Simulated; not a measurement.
# A computed series for Ni3Ge: pressure series

Take Ni₃Ge in the Cu3Au type structure (space group Pm-3m, No. 221; a = 3.534 Å; weakly magnetic (sensitive to the mesh)) as the base.

Cell and atoms are relaxed at each pressure.

The values are results of r2SCAN (plane waves to 500 eV, PAW, no spin-orbit coupling), earlier PAW set, not measurements.

```
pressure (GPa)  volume per atom (Å³/atom)
--------------  -------------------------
-2                                 11.141
-1                                      ?
0                                  11.035
0.9                                10.990
2.1                                10.930
4.5                                10.817
9                                  10.623
```

Task: Fit the third-order Birch–Murnaghan form P(V) = (3B₀/2)[(V₀/V)^(7/3) − (V₀/V)^(5/3)]·[1 + (3/4)(B₀′ − 4)((V₀/V)^(2/3) − 1)] (squares taken in P) to the rows shown and predict the withheld row.

Result: Least squares on the printed values gives V₀ = 11.035 Å³/atom, B₀ = 214 GPa, B₀′ = 5.1; this predicts 11.087 Å³/atom, and the run gives 11.087 Å³/atom, in agreement.

The magnetic state is the one reached from the starting moments; the real material's order can differ, and small cells can't hold many antiferromagnetic ones. Load acts through the strain it causes; cell and atoms are relaxed under it. Whether these cells are dynamically stable was not tested. No other phases were tried under pressure. Seeded moments were not kept for pressure −2 GPa, the base, pressure −1 GPa and pressure 0.9 GPa and more.

The program is a code for electronic structure.
